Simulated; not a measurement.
# BeS under a change: S → W

The reference is BeS in the zinc blende structure (space group F-43m, No. 216; a = 4.869 Å).

Perturbation: every S is replaced by W, then cell and atoms are relaxed.

The values are results of r2SCAN, scalar-relativistic without spin-orbit coupling, not measurements. Settings: 16×16×16 k-points, 0.05 eV Fermi–Dirac smearing, for the changed cell.

The volume per atom increases by 1.32 Å³ (14.42 Å³ → 15.74 Å³) and the density goes up by 7.81 g/cm³, from 2.36 g/cm³ to 10.17 g/cm³. The lattice parameter a grows by 0.144 Å (4.869 Å → 5.013 Å) and the space group is still F-43m (No. 216). The band gap changes from 3.59 eV to zero.

No phonon test of stability was made. As relaxed here, BeW is a hypothetical phase, not in the database extracts checked. All final runs are without spin polarisation.
